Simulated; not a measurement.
**BN: response to strain**

Start from BN in the zinc blende structure (space group F-43m, No. 216; a = 3.610 Å).

Strains are applied to the cell and any free atomic positions relax.

Computed with r2SCAN (plane waves to 500 eV, PAW, scalar-relativistic without spin-orbit coupling).

```json
[
 {"isotropic strain (%)": "0", "band gap (eV)": "5.00"},
 {"isotropic strain (%)": "0.5", "band gap (eV)": "4.98"},
 {"isotropic strain (%)": "1", "band gap (eV)": "4.96"},
 {"isotropic strain (%)": "1.5", "band gap (eV)": "?"},
 {"isotropic strain (%)": "2", "band gap (eV)": "4.92"},
 {"isotropic strain (%)": "2.5", "band gap (eV)": "4.90"},
 {"isotropic strain (%)": "3", "band gap (eV)": "4.88"}
]
```

Problem. Fit E_g = E₀ + Dε (ε in %) to the rows shown and predict the withheld row.

Solution. Least squares on the printed values gives E₀ = 5.00 eV, D = -40.0 meV per % of strain (largest residual 0.00 eV); this predicts 4.94 eV, and the run gives 4.94 eV, in agreement.

Stability against distortions was not tested.

The program is a quantum-chemistry and plane-wave code.
